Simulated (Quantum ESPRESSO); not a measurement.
**Quantum ESPRESSO on Er (P-3m1, 2 atoms in the cell)**

A self-consistent loop that failed, and attempts to fix it. Method: DFT, PBEsol, plane waves, SSSP 1.1.2 efficiency (PBE) pseudopotentials.

Input:

```fortran
&CONTROL
 calculation = 'scf'
 outdir = './tmp'
 pseudo_dir = './'
 verbosity = 'high'
 tprnfor = .true.
 tstress = .true.
/
&SYSTEM
 ibrav = 0
 nat = 2
 ntyp = 1
 ecutwfc = 50
 ecutrho = 400
 occupations = 'smearing'
 smearing = 'fd'
 degauss = 0.0073499
 nspin = 2
 starting_magnetization(1) = 0.136
 input_dft = 'pbesol'
/
&ELECTRONS
 conv_thr = 1.0d-10
 mixing_beta = 0.3
/
ATOMIC_SPECIES
Er   167.2590  Er.GGA-PBE-paw-v1.0.UPF
ATOMIC_POSITIONS {crystal}
Er    0.3333333333    0.6666666667    0.2589890000
Er    0.6666666667    0.3333333333    0.7500000000
K_POINTS {automatic}
5 5 3  0 0 0
CELL_PARAMETERS {angstrom}
   1.7710999465    -3.0676350926     0.0000000000
   1.7710999465     3.0676350926     0.0000000000
   0.0000000000     0.0000000000     5.5620500000
```

Output, abridged:

```
     Self-consistent Calculation

     iteration #  1     ecut=    50.00 Ry     beta= 0.30

---- Real-time Memory Report at c_bands before calling an iterative solver
           545 MiB given to the printing process from OS
            78 MiB allocation reported by mallinfo(arena+hblkhd)
------------------

     total energy              =   -1752.16285383 Ry
     estimated scf accuracy    <       4.37165618 Ry

     total magnetization       =     1.83 Bohr mag/cell
     absolute magnetization    =     1.83 Bohr mag/cell

     iteration #  2     ecut=    50.00 Ry     beta= 0.30

---- Real-time Memory Report at c_bands before calling an iterative solver
           596 MiB given to the printing process from OS
   [... lines left out ...]
------------------

     total energy              =   -1755.19579628 Ry
     estimated scf accuracy    <       0.00000010 Ry

     total magnetization       =     4.46 Bohr mag/cell
     absolute magnetization    =     5.06 Bohr mag/cell

     iteration #100     ecut=    50.00 Ry     beta= 0.30

---- Real-time Memory Report at c_bands before calling an iterative solver
           614 MiB given to the printing process from OS
           133 MiB allocation reported by mallinfo(arena+hblkhd)
------------------

     total energy              =   -1755.19579638 Ry
     estimated scf accuracy    <       0.00000015 Ry

     total magnetization       =     4.46 Bohr mag/cell
     absolute magnetization    =     5.06 Bohr mag/cell
     End of self-consistent calculation

     convergence NOT achieved after 100 iterations: stopping

   JOB DONE.
```

### Question
Five changes of the SCF settings were tried, one at a time: `diagonalization = 'cg'`, `mixing_ndim = 2`, `mixing_beta = 0.2`, `diago_david_ndim = 3` and `degauss = 0.0147`. Which of them fix it?

### Answer
Only one of them brought convergence: degauss: 0.0073499 Ry → 0.0147 Ry. The wider Fermi–Dirac smearing also changes the result: the energy below is a free energy with the electrons' entropy term, not to be compared with energies at the narrower smearing.

```
change                                    ending  iterations  energy (eV/atom)  net moment (μB/atom)
---------------------------------  -------------  ----------  ----------------  --------------------
diagonalization: default → cg      not converged         100                 –                     –
mixing_ndim: default → 2           not converged         100                 –                     –
mixing_beta: 0.3 → 0.2             not converged         100                 –                     –
diago_david_ndim: default → 3      not converged         100                 –                     –
degauss: 0.0073499 Ry → 0.0147 Ry      converged          48       -11940.7807                  2.39
```

The starting cell has typed, rounded lattice constants, without a prior relaxation at this level. Its lattice was rescaled by up to half a per cent. One atom was moved a little off its site on purpose.
